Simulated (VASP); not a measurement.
BP: energy against strain

BP (zinc blende, F-43m, 11.312 Å³/atom and stress up to 0.02 GPa in the relaxed cell, cube axes along x, y and z) under an equal strain ε along x and y, with z held. LDA in VASP (plane waves, PAW), 600 eV, 12×12×12 Γ-centred mesh, Gaussian smearing 0.05 eV; ions are relaxed, or left where forces stay under 0.02 eV/Å, within the symmetry of each cell.

Here s stands for strain and y for E less E0.

| strain (%) | E less E0 (meV/atom) |
|---|---|
| -1.50 | 7.36 |
| -1.00 | 3.26 |
| -0.50 | 0.82 |
| 0.00 | 0.00 |
| 0.50 | 0.74 |
| 1.00 | 3.00 |
| 1.50 | 6.72 |
| 3.00 | ? |

Fit y against s with a parabola, and predict the withheld value at s = 3.00.

Least squares gives y = -0.001 - 0.1800·s + 3.1295·s². Residuals (row less fit): 0.050, -0.049, -0.051, 0.001, 0.049, 0.051, -0.050; standard error 0.061 (degrees of freedom: 4). Twice the quadratic coefficient over the volume, 2 × 3.1295 meV × 10⁴ × 0.1602 / 11.312 Å³, is the elastic constants 2(C11 + C12) = 886 ± 8 GPa (± standard error of the fit, which holds the terms cut off). At the withheld row, y = -0.001 - 0.1800 × 3.0 + 3.1295 × 3.0² = 27.625 meV/atom. The calculation gives 26.28 meV/atom, 1.345 meV/atom below the prediction (5.1 % of the range of y in the table). The row lies outside the fitted rows, so this is an extrapolation. From the scatter of the fitted rows alone, a prediction at this place has a standard error of 0.234 meV/atom, so the miss is 5.7 times that.

A polynomial of degree 3 through the 12 other runs of the series gives 26.25 there, so most of the miss is curvature that the fit leaves out. Rows are the converged runs of the series near zero and its far end; series whose fitted rows scatter by over a few per cent of the range, as at a crossing or softening among them, aren't shown in this form, nor equations of state whose B0' disagrees with the runs' pressures. Most that stay on the fit to the last digits aren't either.
